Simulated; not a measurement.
Consider RuSi (space group P2_13, No. 198; a = 4.736 Å). Axes: x, y, z lie along the cube axes.

Computed with DFT with PBE, PAW potentials and a 420 eV plane-wave cutoff, no spin-orbit coupling.

A first run, uniaxial strain ε_xx = +0.50 %, gives secant values C11 ≈ 280 GPa and C12 ≈ 160 GPa from its stress. A second run applies biaxial strain +0.90 %, plane normal [001], relaxed out of plane.

Question: What does linear elasticity predict for −ε⊥/ε∥ in the second run, and what does the run give?

Answer: Linear elasticity: 2 C12/C11 = 1.14. The run gives 1.08; any difference comes from nonlinear terms at these strains and numerical noise.

No phonon test of stability was made.
